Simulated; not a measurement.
**A computed series for BN: response to strain**

The reference is BN in the h-BN type structure (space group P6_3/mmc, No. 194; a = 2.506 Å, c = 6.616 Å; layered, stacked along the Cartesian z axis). Axes: x lies along a and z along c of the hexagonal cell.

Strains are applied to the cell and any free atomic positions relax; under biaxial strain the out-of-plane vector relaxes too.

Level of theory: PBE-D3(BJ), scalar-relativistic without spin-orbit coupling, earlier PAW set.

Notes on the quantities. energy relative to the base: free energy F.

```tsv
case	band gap	gap character	energy relative to the base
base	4.24 eV	indirect, k = (0.267, 1/3, 0) in the run's primitive reciprocal basis → M	0 meV/atom
biaxial strain −3.02 %, plane normal [001], relaxed out of plane	4.39 eV	indirect, k = (0.267, -0.400, 0) in the run's primitive reciprocal basis → M	–
biaxial strain +2.40 %, plane normal [001], relaxed out of plane	4.11 eV	indirect, k = (0.267, -0.400, 0) in the run's primitive reciprocal basis → M	–
isotropic strain +3.98 %	4.08 eV	–	+88 meV/atom
isotropic strain +5.63 %	4.02 eV	–	+168 meV/atom
uniaxial strain ε_xx = −0.92 %	4.22 eV	indirect, k = (0.400, 0.267, 0) in the run's primitive reciprocal basis → Y	+2.1 meV/atom
uniaxial strain ε_xx = +2.85 %	4.09 eV	indirect, k = (0.267, 1/3, 0) in the run's primitive reciprocal basis → S	+19 meV/atom
uniaxial strain ε_yy = −3.68 %	___	indirect, Y–C₀ (80 % along) → S	___
uniaxial strain ε_zz = −2.46 %	4.19 eV	indirect, k = (0.267, 1/3, 0) in the run's primitive reciprocal basis → M	+0.5 meV/atom
```

### Question
Fill in the withheld entries from the trend.

### Answer

- uniaxial strain ε_yy = −3.68 %, band gap: 4.21 eV
- uniaxial strain ε_yy = −3.68 %, energy relative to the base: +35 meV/atom

Whether these cells are dynamically stable was not tested. k-point labels follow each cell's own Brillouin zone.
